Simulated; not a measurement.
Predicting one run from its neighbours: the energy of slabs against their depth, a (100) slab of TiO2 (cut from a parent of space group no. 136; 12 atoms in the cell)

```yaml
crystal:
  lattice:
    - [4.57623, 0.00000, 0.00000]
    - [0.00000, 2.95112, 0.00000]
    - [0.00000, 0.00000, 22.64900]
  atoms:
    - { symbol: Ti, position: [0.00000, 0.00000, 0.44949] }
    - { symbol: Ti, position: [0.50000, 0.50000, 0.34846] }
    - { symbol: O, position: [0.30500, 0.00000, 0.30906] }
    - { symbol: O, position: [0.19500, 0.50000, 0.41009] }
    - { symbol: O, position: [0.80500, 0.50000, 0.48889] }
    - { symbol: O, position: [0.69500, 0.00000, 0.38786] }
    - { symbol: Ti, position: [0.00000, 0.00000, 0.65154] }
    - { symbol: Ti, position: [0.50000, 0.50000, 0.55051] }
    - { symbol: O, position: [0.30500, 0.00000, 0.51111] }
    - { symbol: O, position: [0.19500, 0.50000, 0.61214] }
    - { symbol: O, position: [0.80500, 0.50000, 0.69094] }
    - { symbol: O, position: [0.69500, 0.00000, 0.58991] }
```
(The smallest cell of the table.)

Method: PBE, PAW files (plane waves).

Base settings: basis.ecutwfc = 30.9 Ry; kpoints.mp_grid.grid = 4 7 1; hamiltonian.xc = pbe; hamiltonian.pseudopotentials = {kind: paw} (the program's default PAW files); scf.occupations.method = fermi_dirac; scf.occupations.width = 0.0037 Ry.

The starting cell has typed, rounded lattice constants, without a prior relaxation at this level. The slab is cut from that crystal, and its faces are unrelaxed. Its lattice was rescaled by up to half a per cent. Spin polarisation is off, though cut faces can carry moments; a gap of a slab can lie between surface states. Forces in the cell shown exceed 1 eV/Å.

Deep slabs follow E = 2Aγ + N·e, so a straight line through E against N gives the surface energy without a separate bulk run; a round N·e is taken off to keep the numbers short. The area A is 13.505 Å².

| atoms N | E − N·(-1212.814 eV) (eV) |
|---|---|
| 12 | 1.5289 |
| 18 | 1.1440 |
| 24 | 0.7575 |
| 30 | ? |
| 36 | -0.0154 |

Question: Fit the line to the 4 rows given and predict the withheld one.

Answer: Means: x̄ = 22.500, ȳ = 0.85375. Σ(x − x̄)(y − ȳ) = -20.27 and Σ(x − x̄)² = 315.0, so b = -0.06436 and a = ȳ − b·x̄ = 2.3018; γ = a/2A = 1.365 J/m² (unrelaxed) and e = -1212.8784 eV per atom. The largest residual of the fitted rows is 0.00068. At x = 30 the line gives 0.3710 eV. The run gave 0.3713 eV, a miss of 0.0003 eV. The table is a window of a longer ladder. The rows were chosen because the form fits them, the withheld one included, so this shows the method and is no test of the form.

Left out of this page: 1 run of the series outside the window shown, repeating another row's setting, or not comparable.

Keys are those of the program.
